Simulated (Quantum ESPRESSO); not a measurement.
Quantum ESPRESSO run on the (111) slab of BaF2 (cut from a parent of space group no. 225; 6 atoms in the cell): self-consistent single point.

Method: PBE, PseudoDojo standard norm-conserving (PBE) pseudopotentials (plane waves; Quantum ESPRESSO).

The change in words: vacuum of 5 angstrom (first run: 14 Å). Reference geometry:
```
CELL_PARAMETERS angstrom
      4.37091     0.00000     0.00000
      2.18546     3.78532     0.00000
      0.00000     0.00000    19.35318
ATOMIC_POSITIONS crystal
  Ba 0.00000 0.00000 0.40780
  Ba 0.33333 0.33333 0.59220
  F  0.66667 0.66667 0.36170
  F  0.33333 0.33333 0.45390
  F  0.00000 0.00000 0.54610
  F  0.66667 0.66667 0.63830
```

Reference input (self-consistent single point, DFT, PBE, plane waves, PseudoDojo standard norm-conserving (PBE) pseudopotentials): ecutwfc = 85 Ry; occupations = smearing; smearing = fd; degauss = 0.000734986 Ry; mixing_mode = local-TF; potentials = {Ba: Ba.upf, F: F.upf}; K_POINTS = automatic 3 3 1 0 0 0; conv_thr = 1e-08 Ry; mixing_beta = 0.2. This run's input differs from it in these lines:

```diff
@@ -29,10 +29,10 @@
    2.18545497     3.78531905     0.00000000
-   0.00000000     0.00000000    19.35318500
+   0.00000000     0.00000000    10.35316800
 ATOMIC_POSITIONS {alat}
-Ba    0.00000000    0.00000000    1.80561719
-Ba    0.50000000    0.28867514    2.62210730
-F     1.00000000    0.57735027    1.60149909
-F     0.50000000    0.28867514    2.00973972
-F     0.00000000    0.00000000    2.41798477
-F     1.00000000    0.57735027    2.82622540
+Ba    0.00000000    0.00000000    0.77608198
+Ba    0.50000000    0.28867514    1.59257080
+F     1.00000000    0.57735027    0.57196333
+F     0.50000000    0.28867514    0.98020300
+F     0.00000000    0.00000000    1.38844978
+F     1.00000000    0.57735027    1.79668946
 K_POINTS {automatic}
```

Output (repeated stretches shortened):

```
     Self-consistent Calculation

     iteration #  1     ecut=    85.00 Ry     beta= 0.20

---- Real-time Memory Report at c_bands before calling an iterative solver
           144 MiB given to the printing process from OS
           115 MiB allocation reported by mallinfo(arena+hblkhd)
------------------

     total energy              =    -310.40232053 Ry
     estimated scf accuracy    <       0.98881218 Ry

     iteration #  2     ecut=    85.00 Ry     beta= 0.20

---- Real-time Memory Report at c_bands before calling an iterative solver
           219 MiB given to the printing process from OS
   [... lines left out ...]

---- Real-time Memory Report at c_bands before calling an iterative solver
           248 MiB given to the printing process from OS
           198 MiB allocation reported by mallinfo(arena+hblkhd)
------------------

     total energy              =    -310.23299769 Ry
     estimated scf accuracy    <       0.00000003 Ry

     iteration # 17     ecut=    85.00 Ry     beta= 0.20

---- Real-time Memory Report at c_bands before calling an iterative solver
           248 MiB given to the printing process from OS
           198 MiB allocation reported by mallinfo(arena+hblkhd)
------------------
     End of self-consistent calculation

     the Fermi energy is     1.0915 ev

!    total energy              =    -310.23299770 Ry
     estimated scf accuracy    <          6.0E-09 Ry
     smearing contrib. (-TS)   =       0.00000000 Ry
     internal energy E=F+TS    =    -310.23299770 Ry

     convergence has been achieved in  17 iterations

     Forces acting on atoms (cartesian axes, Ry/au):

     atom    1 type  1   force =     0.00000000    0.00000000   -0.00995814
     atom    2 type  1   force =    -0.00000000   -0.00000000    0.00995814
     atom    3 type  2   force =     0.00000000    0.00000000    0.00548420
     atom    4 type  2   force =     0.00000000    0.00000000    0.00691422
     atom    5 type  2   force =     0.00000000    0.00000000   -0.00691422
     atom    6 type  2   force =     0.00000000    0.00000000   -0.00548420

     Total force =     0.018817     Total SCF correction =     0.000057

          total   stress  (Ry/bohr**3)                   (kbar)     P=       -7.30
  -0.00007063   0.00000000   0.00000000          -10.39        0.00        0.00
   0.00000000  -0.00007063   0.00000000            0.00      -10.39        0.00
   0.00000000   0.00000000  -0.00000771            0.00        0.00       -1.13

   JOB DONE.
```

The run converged in 17 iterations. Against the reference run the free energy stays essentially unchanged (within 1 meV/atom), the largest force hardly changes (0.258 to 0.256 eV/Å) and the gap on the mesh goes from 6.269 to 5.882 eV.

The starting cell has typed, rounded lattice constants, without a prior relaxation at this level. The slab is cut from that crystal, and its faces are unrelaxed. Its lattice was rescaled by up to half a per cent. Spin polarisation is off, though cut faces can carry moments; a gap of a slab can lie between surface states.

Cost on one core of a shared machine: roughly 70 s.
